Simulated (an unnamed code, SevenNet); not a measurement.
**Bulk modulus B0 of α-quartz-type GeO2 (metastable phase): levels of theory against measurement**

Reference value: 42 GPa (measured, room temperature, not corrected to a static lattice, from measured elastic constants; as tabulated in Sevik and Bulutay (2007), arXiv:cond-mat/0610176).

| level (code) | value (GPa) | cell (Å³/atom) |
|---|---|---|
| SevenNet-0 | 33.8 | 14.32 |
| LDA (unnamed code) | 38.9 | 12.92 |
| PBE (unnamed code) | (withheld) | 14.39 |
| PBEsol (unnamed code) | 36.2 | 13.64 |
| r²SCAN (unnamed code) | 40.1 | 13.59 |

Task: What belongs in the gaps?

Result: 
- PBE (unnamed code), value (GPa): 36.8

Differences against the reference: SevenNet-0 -19.5 %, LDA -7.4 %, PBE -12.4 %, PBEsol -13.8 %, r²SCAN -4.5 %.

The reference is not for a static lattice or low temperature, so close values are not ranked against it.

The measured value isn't corrected to a static lattice, so vibrations enter the comparison. A static lattice is as a rule stiffer than a warm one, by over a tenth in soft solids.  Each level is taken at its own relaxed cell. Cutoffs differ between the levels. The unnamed code's density-functional and Hartree–Fock values are scalar-relativistic unless marked +SOC, with PAW data made under PBE.

Machine-learned potentials (SevenNet-0) are trained on DFT data: a solid inside that data is no test of them.

Differences are worked out from the printed values.
